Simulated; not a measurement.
**Effect of uniaxial strain ε_zz = −2.50 % on BeTe**

Consider BeTe in the zinc blende structure (space group F-43m, No. 216; a = 5.6635 Å). Axes: x, y, z lie along the cube axes.

It is then changed as follows: the cell is compressed by 2.50 % along z with no lateral relaxation, atoms relaxed at fixed cell.

Method: PBE, PAW, 420 eV (scalar-relativistic without spin-orbit coupling). Settings: 10×10×10 k-points, 0.05 eV Fermi–Dirac smearing.

| quantity | base | changed | shift |
|---|---|---|---|
| volume per atom | 22.71 Å³ | 22.14 Å³ | -0.57 Å³ |
| space group | F-43m (No. 216) | I-4m2 (No. 119) | – |
| energy relative to the base (free energy F) | 0 meV/atom | +4.4 meV/atom | +4.4 meV/atom |
| pressure (mean of the normal stresses, compression positive) | 0.01 GPa | 1.51 GPa | +1.50 GPa |
| band gap | 2.03 eV | 1.77 eV | -0.26 eV |
| gap character | – | indirect, Γ → M | – |
| smallest direct gap | 3.64 eV | 3.50 eV | -0.14 eV |
| electron mass | 1.9 mₑ along k, 0.26 mₑ across (at X) | 1.8 mₑ along k, 0.26 mₑ across (at X) | – |
| hole mass | – | 0.20 mₑ along z, 0.33 mₑ across (at Γ) | – |
| valence-band top at Γ (three highest levels, from the VBM) | 0.00, 0.00, 0.00 eV | 0.00, -0.13, -0.13 eV | – |
| stress (xx, yy, zz, yz, xz, xy; compression positive) | – | (1.02, 1.02, 2.49, 0.00, 0.00, 0.00) GPa | – |

Final structure:

```
BeTe
1.0
    0.00000     2.83176     2.76096
    2.83176     0.00000     2.76096
    2.83176     2.83176     0.00000
Be Te
1 1
Cartesian
  0.00000   0.00000   0.00000
  1.41588   1.41588   1.38048
```

Spin-orbit coupling, missing from the scalar runs, can matter with Te. Masses are band curvatures over ±0.01 Å⁻¹ around the edge. Along k means along the line from Γ to the band edge. Whether these cells are dynamically stable was not tested. Labels are those of the standard path for the cell's own space group.
